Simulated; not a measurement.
# A computed series for WSi2: element substitutions

The reference is WSi2 (space group I4/mmm, No. 139).

```
CELL_PARAMETERS angstrom
     -1.60615     1.60615     3.90288
      1.60615    -1.60615     3.90288
      1.60615     1.60615    -3.90288
ATOMIC_POSITIONS crystal
  W  0.00000 0.00000 0.00000
  Si 0.33486 0.33486 0.00000
  Si 0.66514 0.66514 0.00000
```

Each row replaces one element on all its sites; cell and atoms are relaxed.

Level of theory: r2SCAN, PAW, 500 eV (spin-orbit coupling left out), earlier PAW set.

Candidates:
(a) Si → Co
(b) Si → Os
(c) Si → C
(d) Si → Ge

Before the change:

The c/a ratio is 2.430.

**Question.** Order them by c/a ratio, highest first.

**Answer.** (b) Si → Os (2.760), (a) Si → Co (2.628), (d) Si → Ge (2.462), (c) Si → C (1.974)

Other magnetic orders, which the real material may have, were not ruled out. No phonon test of stability was made. As relaxed here, Co2W, Os2W and WC2 are hypothetical phases, not in the database extracts checked. Spin-polarised in the final run: Co2W; the other runs are not. WC2 changed shape or symmetry markedly on relaxing and may have left the parent's structure type.
